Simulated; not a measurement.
A structure of PtS2 on PtS2 (PtS2 octahedral (1T)) off equilibrium:

```
CELL_PARAMETERS angstrom
      3.54132     0.00000     0.00000
     -1.77066     3.06688     0.00000
      0.00000     0.00000    26.02000
ATOMIC_POSITIONS crystal
  S  0.66667 0.33333 0.34589
  Pt 0.00000 0.00000 0.39316
  S  0.33333 0.66667 0.44043
  S  0.66667 0.33333 0.55957
  Pt 0.00000 0.00000 0.60684
  S  0.33333 0.66667 0.65411
```

Computed with PBE (plane waves to 420 eV, PAW). No spin–orbit coupling. Its k-point mesh 9×9×1, Fermi–Dirac width 0.01 eV. A dipole correction is on.

Question: What forces act on the atoms (eV/Å, in the order given)?

Answer: 
| atom | Fx | Fy | Fz |
|---|---|---|---|
| S1 | 0.000 | 0.000 | -0.255 |
| Pt2 | 0.000 | 0.000 | 0.055 |
| S3 | 0.000 | 0.000 | 0.136 |
| S4 | 0.000 | 0.000 | -0.135 |
| Pt5 | 0.000 | 0.000 | -0.056 |
| S6 | 0.000 | 0.000 | 0.255 |
